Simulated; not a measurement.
Start of a relaxation of (GaAs)8/(InP)12 zinc blende (001) superlattice on Ge:

```xyz
40
Lattice="4.0777 0.0000 0.0000 0.0000 4.0777 0.0000 0.0000 0.0000 59.4753" Properties=species:S:1:pos:R:3 pbc="T T T"
Ga     0.0000     0.0000     0.0000
As     2.0388     0.0000     1.4334
Ga     2.0388     2.0388     2.8668
As     0.0000     2.0388     4.3003
Ga     0.0000     0.0000     5.7337
As     2.0388     0.0000     7.1671
Ga     2.0388     2.0388     8.6005
As     0.0000     2.0388    10.0339
Ga     0.0000     0.0000    11.4674
As     2.0388     0.0000    12.9008
Ga     2.0388     2.0388    14.3342
As     0.0000     2.0388    15.7676
Ga     0.0000     0.0000    17.2010
As     2.0388     0.0000    18.6345
Ga     2.0388     2.0388    20.0679
As     0.0000     2.0388    21.5013
In     0.0000     0.0000    22.9793
P      2.0388     0.0000    24.5018
In     2.0388     2.0388    26.0243
P      0.0000     2.0388    27.5468
In     0.0000     0.0000    29.0694
P      2.0388     0.0000    30.5919
In     2.0388     2.0388    32.1144
P      0.0000     2.0388    33.6369
In     0.0000     0.0000    35.1595
P      2.0388     0.0000    36.6820
In     2.0388     2.0388    38.2045
P      0.0000     2.0388    39.7270
In     0.0000     0.0000    41.2496
P      2.0388     0.0000    42.7721
In     2.0388     2.0388    44.2946
P      0.0000     2.0388    45.8171
In     0.0000     0.0000    47.3397
P      2.0388     0.0000    48.8622
In     2.0388     2.0388    50.3847
P      0.0000     2.0388    51.9072
In     0.0000     0.0000    53.4298
P      2.0388     0.0000    54.9523
In     2.0388     2.0388    56.4748
P      0.0000     2.0388    57.9973
```

These are PBE (plane waves to 420 eV, PAW) values and carry that method's errors. Spin–orbit coupling is left out. Its k-point mesh 8×8×1, Fermi–Dirac width 0.01 eV.

Held fixed: cell quantities a, b, angles; free forces relaxed under 0.02 eV/Å.

What does it relax into, and how much energy is released?

The energy falls by 0.214 eV, and the end has space group Pmm2, which the start had and the run cannot lower.

```xyz
40
Lattice="4.0777 0.0000 0.0000 0.0000 4.0777 0.0000 0.0000 0.0000 59.8507" Properties=species:S:1:pos:R:3 pbc="T T T"
Ga     0.0000     0.0000    -0.0148
As     2.0388     0.0000     1.4170
Ga     2.0388     2.0388     2.8461
As     0.0000     2.0388     4.2790
Ga     0.0000     0.0000     5.7110
As     2.0388     0.0000     7.1432
Ga     2.0388     2.0388     8.5755
As     0.0000     2.0388    10.0074
Ga     0.0000     0.0000    11.4395
As     2.0388     0.0000    12.8710
Ga     2.0388     2.0388    14.3029
As     0.0000     2.0388    15.7341
Ga     0.0000     0.0000    17.1660
As     2.0388     0.0000    18.5968
Ga     2.0388     2.0388    20.0306
As     0.0000     2.0388    21.4473
In     0.0000     0.0000    23.1089
P      2.0388     0.0000    24.6480
In     2.0388     2.0388    26.1892
P      0.0000     2.0388    27.7279
In     0.0000     0.0000    29.2669
P      2.0388     0.0000    30.8052
In     2.0388     2.0388    32.3438
P      0.0000     2.0388    33.8821
In     0.0000     0.0000    35.4206
P      2.0388     0.0000    36.9589
In     2.0388     2.0388    38.4975
P      0.0000     2.0388    40.0360
In     0.0000     0.0000    41.5749
P      2.0388     0.0000    43.1137
In     2.0388     2.0388    44.6528
P      0.0000     2.0388    46.1920
In     0.0000     0.0000    47.7314
P      2.0388     0.0000    49.2709
In     2.0388     2.0388    50.8107
P      0.0000     2.0388    52.3506
In     0.0000     0.0000    53.8906
P      2.0388     0.0000    55.4306
In     2.0388     2.0388    56.9695
P      0.0000     2.0388    58.5227
```
